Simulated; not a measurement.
SnO2 under load (space group P4_2/mnm), r2SCAN, rigid bands. Condition of this run: hydrostatic pressure of -2 GPa (compression positive) (the target of the relaxation). Band gap 1.57 eV, N_c = 2.29e18 cm⁻³ and N_v = 4.88e19 cm⁻³ at 300 K, conductivity masses along x (a = (4.79, 0.00, 0.00) Å; b = (0.00, 4.79, 0.00) Å; c = (0.00, 0.00, 3.22) Å) of 0.228 mₑ (electrons) and 1.48 mₑ (holes). Take k_BT = 0.02585 eV.

Question: What thermal injection velocity √(2k_BT/πm) limits a ballistic channel along the direction named?

Answer: 1.13e7 cm/s for electrons and 4.42e6 cm/s for holes, a ratio of √(m_h/m_e) = 2.55, for dilute carriers.

Question: Find the intrinsic carrier density and the intrinsic Fermi level.

Answer: n_i = √(N_c N_v) exp(−E_g/2k_BT) = 1.06e19 × exp(−30.37) = 6.9e5 cm⁻³. The level lies (k_BT/2) ln(N_v/N_c) = 40 meV from mid-gap (positive towards the conduction band). Each 0.1 eV added to the gap lowers n_i by a factor of 6.9.

Question: A film of it is 8 nm thick, with its normal along the direction named. Estimate the confinement energies in an infinite well.

Answer: ħ²π²/(2m t²) = 0.376 eV·nm²/(m/mₑ × t²) gives 25.8 meV for electrons and 3.97 meV for holes, so the gap would widen to about 1.60 eV. Finite barriers and nonparabolic bands lower this, and with several valleys or bands the heaviest mass along the normal sets the lowest level, not this average.

Rigid bands with the computed gap; masses take one relaxation time for all states. Spin-orbit coupling is left out; where it splits the top of the valence band, N_v and the p-type Seebeck coefficient come out somewhat high without it. Geometry: cell and atoms relaxed with PBEsol.
